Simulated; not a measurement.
Terminations of the (111) surface of fcc Ag, measured from the surface 'clean 1x1'. Atoms come from or go to: Ag: fcc Ag, Al: fcc Al, Br: ½ Br2(g), In: tetragonal indium, Ir: fcc Ir, Pt: fcc Pt, S: ⅛ S8(g), Sn: beta tin, Ti: hcp Ti. ΔE is the energy of forming the row's surface from that one (negative: more stable at these reservoirs); the vacuum level's shift is aligned on the shared bottom. No zero-point or thermal terms. These are constructed structures in small cells; real faces may alloy, dewet or reconstruct in larger ones, and not all known structures of the face are among them. Slabs of about 12 Å, Fermi-Dirac smearing of 0.1 eV. Bottom of the slabs: a bare face, its two planes held. Relaxed from the named starts with such symmetry as they have, on meshes of like density; energies extrapolated to zero smearing; spin only where a row says so; no spin-orbit coupling, no U. Brackets mark spin-polarised runs, whose order is one that fits the cell. A dash marks a value that is undefined for that row (no clear gap, or no work function of a gapped slab) or was not read reliably on its mesh.

Computed with PBE (plane waves to 420 eV, PAW).

| surface | atoms added per 1x1 | ΔE per 1x1 (eV) | shift of the vacuum level (eV) | work function (eV) |
|---|---|---|---|---|
| (√3x√3)R30° layer of In, one a cell, on the site that continues the host's stacking | +0.333 In | … | -0.62 | 3.81 |
| (√3x√3)R30° surface alloy, Pt on one Ag site of the top plane | -0.333 Ag, +0.333 Pt | 0.07 | 0.33 | 4.77 |
| (√3x√3)R30° surface alloy, In on one Ag site of the top plane | -0.333 Ag, +0.333 In | -0.18 | -0.09 | 4.32 |
| (√3x√3)R30° layer of S, one a cell, on the site that continues the host's stacking | +0.333 S | -0.18 | 1.51 | 5.92 |
| a pseudomorphic layer of Sn in the host's stacking | +1 Sn | … | -0.61 | 3.81 |
| a layer of Ir in place of the second plane | -1 Ag, +1 Ir | … | 0.25 | 4.66 |
| (√3x√3)R30° surface alloy, Ti on one Ag site of the top plane | -0.333 Ag, +0.333 Ti | … | 0.06 | 4.48 |
| (√3x√3)R30° layer of Br, one a cell, on the site that continues the host's stacking | +0.333 Br | -0.50 | 1.01 | 5.42 |
| a layer of Al in place of the second plane | -1 Ag, +1 Al | -0.10 | 0.18 | 4.60 |
| one row in 2 of the top plane missing | -0.5 Ag | 0.18 | -0.42 | 4.00 |
| a pseudomorphic layer of Al in the host's stacking | +1 Al | -0.01 | -0.17 | 4.26 |
| p(2x2) layer of Sn, one a cell, on the site that continues the host's stacking | +0.25 Sn | 0.06 | -0.22 | 4.21 |

Problem. What belongs in the gaps?

Solution. 
- (√3x√3)R30° layer of In, one a cell, on the site that continues the host's stacking, ΔE per 1x1 (eV): 0.02
- a pseudomorphic layer of Sn in the host's stacking, ΔE per 1x1 (eV): 0.15
- a layer of Ir in place of the second plane, ΔE per 1x1 (eV): 1.04
- (√3x√3)R30° surface alloy, Ti on one Ag site of the top plane, ΔE per 1x1 (eV): 0.33
